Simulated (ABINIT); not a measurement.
ABINIT run on LiBr (Fm-3m, 2 atoms in the cell): self-consistent single point.

Method: LDA (Perdew-Zunger), norm-conserving pseudopotentials (PseudoDojo nc-sr-04 LDA standard) (plane waves; ABINIT).

```
CELL_PARAMETERS angstrom
      0.00000     2.75237     2.75237
      2.75237     0.00000     2.75237
      2.75237     2.75237     0.00000
ATOMIC_POSITIONS crystal
  Li 0.00000 0.00000 0.00000
  Br 0.50000 0.50000 0.50000
```

Reference input (self-consistent single point, DFT, PBEsol, plane waves, norm-conserving pseudopotentials (PseudoDojo nc-sr-04 PBEsol standard)): pseudos = [Li.upf, Br.upf]; ecut = 74 Ry; occopt = 3; tsmear = 0.00036749 Ha; ngkpt = 10 10 10; nshiftk = 1; shiftk = 0 0 0; potentials = PseudoDojo nc-sr-04 PBEsol standard; nband = 10; kptopt = 1; nstep = 50; tolvrs = 1e-12. This run's input differs from it in these lines:

```diff
@@ -1,2 +1,2 @@
-# LiBr, PseudoDojo nc-sr-04 PBEsol standard
+# LiBr, PseudoDojo nc-sr-04 LDA standard
 pp_dirpath "./"
@@ -17,2 +17,3 @@
 ecut 74 Ry
+ixc 2
 occopt 3
```

Its files differ too (potentials: PseudoDojo nc-sr-04 PBEsol standard → PseudoDojo nc-sr-04 LDA standard).

Output (repeated stretches shortened):

```
--- !BeginCycle
solver: {iscf: 7, nstep: 50, nline: 4, wfoptalg: 0, }
tolerances: {tolvrs: 1.00E-12, }
...

     iter   Etot(hartree)      deltaE(h)  residm     vres2
 ETOT  1  -23.001507693524    -2.300E+01 3.871E-02 1.433E+01
 ETOT  2  -23.013092329884    -1.158E-02 1.336E-03 5.508E-01
 ETOT  3  -23.013147979923    -5.565E-05 1.293E-04 2.144E-02
 ETOT  4  -23.013148699168    -7.192E-07 1.202E-04 9.479E-04
 ETOT  5  -23.013148722807    -2.364E-08 9.341E-06 2.246E-06
 ETOT  6  -23.013148723162    -3.549E-10 2.714E-05 4.431E-08
 ETOT  7  -23.013148723165    -2.856E-12 2.909E-06 4.078E-10
 ETOT  8  -23.013148723166    -8.171E-13 6.693E-06 8.998E-12
 ETOT  9  -23.013148723165     5.613E-13 8.841E-07 1.056E-14
 At SCF step    9       vres2   =  1.06E-14 < tolvrs=  1.00E-12 =>converged.

 Cartesian components of stress tensor (hartree/bohr^3)
  sigma(1 1)=  9.73118857E-05  sigma(3 2)=  0.00000000E+00
  sigma(2 2)=  9.73118857E-05  sigma(3 1)=  0.00000000E+00
  sigma(3 3)=  9.73118857E-05  sigma(2 1)=  0.00000000E+00

 ----iterations are completed or convergence reached----

 reduced coordinates (array xred) for    2 atoms
       0.000000000000      0.000000000000      0.000000000000
       0.500000000000      0.500000000000      0.500000000000
 cartesian forces (eV/Angstrom) at end:
    1     -0.00000000000000    -0.00000000000000    -0.00000000000000
    2     -0.00000000000000    -0.00000000000000    -0.00000000000000
 frms,max,avg= 0.0000000E+00 0.0000000E+00   0.000E+00  0.000E+00  0.000E+00 e/A
   [... lines left out ...]
 Fermi (or HOMO) energy (hartree) =   0.13856   Average Vxc (hartree)=  -0.32736
   [... lines left out ...]
total_energy        : -2.30131487231650E+01
total_energy_eV     : -6.26219623733312E+02
band_energy         : -4.24908072632204E+00
...

-Cartesian components of stress tensor (GPa)         [Pressure= -2.8630E+00 GPa]
- sigma(1 1)=  2.86301404E+00  sigma(3 2)=  0.00000000E+00
- sigma(2 2)=  2.86301404E+00  sigma(3 1)=  0.00000000E+00
- sigma(3 3)=  2.86301404E+00  sigma(2 1)=  0.00000000E+00

 Calculation completed.
```

The run converged in 9 iterations. Against the reference run the pressure goes from -1.35 to -2.86 GPa and the gap on the mesh goes from 4.754 to 4.628 eV.

The starting cell comes from a database of computed structures (which also holds hypothetical and non-ambient phases and stackings), without a prior relaxation at this level. Its lattice was rescaled by a random factor within 2.5 % of one.

Cost on one core of a shared machine: roughly 90 s.
